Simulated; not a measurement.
Rutile ZnF2, treated with PBEsol (PAW).

Run with plane-wave cutoff 500 eV, 6×10×1 k mesh (along the axes of the cell as run), gaussian smearing 0.02 eV, scalar-relativistic PAW data made under PBE.

### Question
What does this level give for the surface energy of the (100) face and ionisation potential of the slab?

### Answer

- surface energy of the (100) face: 0.50 J/m²
- ionisation potential of the slab: 8.68 eV

The slab of 18 atoms is relaxed and unreconstructed.

Computed values are for the static lattice.

It cost roughly 8 core-minutes of CPU time.
